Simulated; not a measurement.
The slab is wurtzite AlN(10-10), 3x2 cell, 3 double layers, lowest double layer fixed; cell 9.3 x 10.0 Å; about 6 Å thick over the host's atoms, 24 atoms held. Calculation: PBE-D3(BJ) (plane waves to 420 eV, PAW). Sampling: 1x1x1 k points. The slab states were run without spin polarisation. A thicker slab, a larger cell or a denser mesh can move such energies by a tenth of an eV or more. No zero-point or entropy terms are included. Each state was relaxed from one prepared geometry.

One Ge2H6 a cell is brought to wurtzite AlN(10-10). Relaxed result near the molecule:

```
atom     x (Å)   y (Å)   z (Å)
------  ------  ------  ------
N(0)     0.004  11.805   7.233
Al(1)    0.009  10.029   7.084
N(12)    0.004   6.853   7.186
Al(13)  -0.005   5.067   7.058
N(15)    1.559   9.319   6.358
N(36)    3.110   6.840   7.215
Al(37)   3.106   5.081   6.981
N(51)   -1.544   4.335   6.365
N(60)   -3.099   6.830   7.213
Al(62)  -1.555   7.420   6.409
N(63)   -1.544   9.318   6.363
Ge(a0)   0.497   5.916   9.967
Ge(a1)  -0.557   8.088   9.763
H(a2)   -1.974   8.002   9.174
H(a3)   -0.584   8.808  11.142
H(a4)    0.280   9.121   8.897
H(a5)   -0.256   4.821   9.091
H(a6)    0.419   5.307  11.393
H(a7)    1.951   5.923   9.463
```

### Question
What is the adsorption energy against the free Ge2H6 and the slab before, and how much of it is dispersion?

### Answer
-0.97 eV (negative: bound); the D3 term gives -0.68 eV of it. Its closest contacts to the rest of the cell: H(a4)...Al(1) 2.05 Å, H(a5)...Al(13) 2.06 Å, H(a2)...N(60) 2.55 Å.
